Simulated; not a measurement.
Take Mo in the bcc (W type) structure (space group Im-3m, No. 229; relaxed with 0.1 eV smearing) as the base.

```xyz
1
Lattice="-1.5806 1.5806 1.5806 1.5806 -1.5806 1.5806 1.5806 1.5806 -1.5806" Properties=species:S:1:pos:R:3 pbc="T T T"
Mo     0.0000     0.0000     0.0000
```

Cartesian axes are those of the cell as printed.

All numbers come from PBE, no SOC.

Before the change:

The shortest interatomic distance is 2.738 Å.

It is then changed as follows: the cell is compressed by 1.00 % along z with no lateral relaxation, atoms relaxed at fixed cell.

Q: Estimate the effect on the shortest interatomic distance, stress and energy relative to the base.

A: The shortest interatomic distance decreases by 0.009 Å (2.738 Å → 2.729 Å); the stress (xx, yy, zz, yz, xz, xy; compression positive) amounts to (1.6, 1.6, 4.7, 0.0, 0.0, 0.0) GPa; the energy rises by 2.3 meV/atom.

The cells carry an imposed strain or load. No phonon test of stability was made. All final runs are without spin polarisation.
